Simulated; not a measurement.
For Ag (model structure, started from the diamond type, Fd-3m, No. 227, 2 atoms in the cell), LDA (PAW) gives:

| Property | Value |
|---|---|
| lattice constant a | 5.930 Å |
| bulk modulus | 52.0 GPa |
| cohesive energy | 2.57 eV/atom |

**Question.** What does r²SCAN (PAW) give for the same quantities?

**Answer.** 
- lattice constant a: 6.096 Å (grows by 2.8 %)
- bulk modulus: 39.0 GPa (shrinks by 25 %)
- cohesive energy: 2.00 eV/atom (falls by 0.57 eV/atom)

Changes are worked out from the printed values.

Unless a cell is named, each level is at its own relaxed cell (LDA 26.07, r²SCAN 28.32 Å³/atom).

Caveats: the bulk modulus is −V dP/dV from two relaxed cells at ±2 % in volume (LDA, r²SCAN). The program's density-functional and Hartree–Fock values are scalar-relativistic unless marked +SOC, with PAW data made under PBE.

A model structure was made by putting elements into a prototype or built by hand; it is no filed structure, need not be a known phase, and can be a saddle point held by its symmetry.
